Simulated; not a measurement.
Given:

```
CELL_PARAMETERS angstrom
      3.14934     0.00000     0.04189
     -1.57467     2.72741    -0.02094
      0.16079     0.00000    12.08946
ATOMIC_POSITIONS crystal
  Mo 0.66887 0.33775 0.75000
  Mo 0.33113 0.66225 0.25000
  S  0.65194 0.32887 0.37953
  S  0.32307 0.67113 0.87953
  S  0.34806 0.67113 0.62047
  S  0.67693 0.32887 0.12047
```

No spin polarisation.

All numbers come from PBE-D3(BJ), no SOC. Settings: 12×12×3 k-points, 0.05 eV Fermi–Dirac smearing.

**Question.** Predict the band gap and smallest direct gap.

**Answer.** 
```json
{
  "band_gap": "0.78 eV",
  "smallest_direct_gap": "1.70 eV"
}
```

The cells carry an imposed strain or load. No phonon test of stability was made. The cell was made from MoS$_{2}$ (space group P6_3/mmc, No. 194; layered, stacked along the Cartesian z axis) by this change: tensor shear ε_xz = +1.33 %.
